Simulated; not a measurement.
O on the 1x1 (0001) surface of hexagonal La2O3 (cut with top plane O), one in a 2x2 cell, energies for each (53.8 Å²). Energies are against ½ O2(g), without zero-point or thermal terms; each row is named by its start.

Host crystal: hexagonal La2O3, with a band gap (PBE, scalar-relativistic without spin-orbit coupling).

Level of theory: PBE (plane waves to 420 eV, PAW).

Model: 41-atom slab, 10.5 Å thick at the start under the adsorbate (thin: gaps and levels are the slab's own), 3x3x1 mesh, Fermi-Dirac 0.01 eV, dipole correction, 20 atoms held, the rest relaxed; each run with such symmetry as its start has; spin-polarised, no spin-orbit, no U, no dispersion correction.

A negative adsorption energy means that the adsorbate is more stable on the surface than in its reference. Heights count from the host atoms within 0.3 Å of the top one.

```csv
starting site,E_ads (eV),height (Å),nearest host atom (Å),bonded to,change of the vacuum step (eV),lateral drift (Å),moment (μB)
top O (the adsorbate paired with a surface O atom),0.13,0.30,O 1.48,3 La + O,0.11,0.0,0.0
top La,2.31,1.74,La 2.40,La,0.96,0.0,2.0
hollow La-La-La-O-O-O over O at depth 2.2 Å,?,0.68,O 2.49,3 La,0.49,0.0,2.0
hollow beside O (the adsorbate paired with a surface O atom),0.12,0.86,O 1.47,2 La + O,0.57,0.0,0.0
bridge La-O (span 2.3 Å),2.09,1.66,O 2.11,La,0.88,0.1,2.0
```

Question: Complete the blanks.

Answer: 
- hollow La-La-La-O-O-O over O at depth 2.2 Å, E_ads (eV): 1.79
